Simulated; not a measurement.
Defect: interstitial Li in BeSe (F-43m), charge state +1. Level of theory: PBE, PAW (plane waves to 420 eV).

Settings: 64 host sites, the relaxed PBE lattice, the Γ point alone, smearing 0.01 eV, spin-restricted, no image-charge correction. No zero-point or tunnelling terms. The charge state is imposed; whether it is stable for some Fermi level was not computed. Sites that were not tried may lie lower.

Barriers: single points on a 2×2×2 k-point mesh shifted by half a step at the bands' geometries.

The step: a direct jump of one Li atom; the atom moves 2.24 Å along (-0.25, -0.25, 0.25) of the unit cell; the moving atom starts with neighbours 4 Be at 2.37; 6 Se at 2.60 Å and ends with 6 Be at 2.66; 4 Se at 2.31 Å.

**Question.** Estimate the migration barrier of this step that PBE, PAW returns for this input.

**Answer.** 0.72 eV forward and 0.52 eV backward. At the saddle the moving atom has neighbours 3 Be at 2.33; 3 Se at 2.24 Å. The saddle point's order was not checked, and it lies on a symmetry element of the cell, where a band can be held.
